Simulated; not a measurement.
The reference is TaC in the rock salt structure (space group Fm-3m, No. 225; a = 4.4760 Å; relaxed with 0.1 eV smearing). Axes: x, y, z lie along the cube axes.

(Cell as relaxed with PBE.)

Levels (PAW, earlier PAW set): PBE (420 eV, spin-orbit coupling left out); r2SCAN (500 eV, scalar-relativistic without spin-orbit coupling).

Each level relaxes its own structure.

```csv
base,PBE,r2SCAN
volume per atom,11.21 Å³,11.11 Å³
lattice parameter a,4.476 Å,4.463 Å
band gap,zero,zero
```

Modification: biaxial strain −4.02 %, plane normal [110], relaxed out of plane (Cartesian); in-plane vectors clamped, the third vector and the atoms free.

```csv
quantity,PBE,r2SCAN
out-of-plane strain,+2.81 %,+2.78 %
"pressure (mean of the normal stresses, compression positive)",20.8 GPa,21.9 GPa
energy relative to the base (free energy F),+83 meV/atom,+87 meV/atom
```

PBE's out-of-plane strain lies 0.037 % above r2SCAN's; PBE's pressure lies 1.1 GPa below r2SCAN's; PBE's energy relative to the base lies 3.6 meV/atom below r2SCAN's. Neither level is exact; r2SCAN is the comparison here, not a measurement.

Stability against distortions was not tested. All final runs are without spin polarisation. An odd electron count without spin: TaC.
